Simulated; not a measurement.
Start of a relaxation of zinc blende InSb, (110) cell, strained to HgSe (held in plane at the lattice of HgSe):

```yaml
crystal:
  lattice:
    - [4.42790, 0.00000, 0.00000]
    - [0.00000, 6.25722, 0.00000]
    - [0.00000, 0.00000, 4.84742]
  atoms:
    - { symbol: In, position: [0.00000, 0.00000, 0.00000] }
    - { symbol: Sb, position: [0.50000, 0.25000, 0.00000] }
    - { symbol: In, position: [0.50000, 0.50000, 0.50000] }
    - { symbol: Sb, position: [0.00000, 0.75000, 0.50000] }
```

These are PBE (plane waves to 420 eV, PAW) values and carry that method's errors. No spin–orbit coupling. Its k-point mesh 7×5×7, Fermi–Dirac width 0.01 eV.

Held fixed: cell quantities a, b, angles; free forces relaxed under 0.01 eV/Å.

### Question
What does it relax into, and how much energy is released?

### Answer
The energy falls by 0.103 eV, and the end has space group Imm2, which the start had and the run cannot lower.

```yaml
crystal:
  lattice:
    - [4.42790, 0.00000, 0.00000]
    - [0.00000, 6.25722, 0.00000]
    - [0.00000, 0.00000, 4.92599]
  atoms:
    - { symbol: In, position: [0.00000, 0.98909, 0.00000] }
    - { symbol: Sb, position: [0.50000, 0.26091, 0.00000] }
    - { symbol: In, position: [0.50000, 0.48909, 0.50000] }
    - { symbol: Sb, position: [0.00000, 0.76091, 0.50000] }
```
